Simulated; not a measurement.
A computed series for AlAs: response to strain

The parent structure is AlAs in the zinc blende structure (space group F-43m, No. 216; a = 5.677 Å).

Strains are applied to the cell and any free atomic positions relax.

Level of theory: r2SCAN, PAW, 500 eV (spin-orbit coupling left out), earlier PAW set.

| isotropic strain (%) | pressure (GPa) |
|---|---|
| -5.08 | 16.4 |
| -4.93 | 15.8 |
| 0 | 0.0 |
| 1.63 | ? |
| 1.67 | -3.4 |
| 3.11 | -5.7 |

### Question
Fit P = P₀ − Bδ + Cδ² with δ = (1 + ε)³ − 1 to the rows shown and predict the withheld row.

### Answer
Least squares on the printed values gives P₀ = 0.1 GPa, B = 80.7 GPa, C = 222 GPa (largest residual 0.1 GPa); this predicts -3.4 GPa, and the run gives -3.3 GPa, in agreement.

Stability against distortions was not tested.
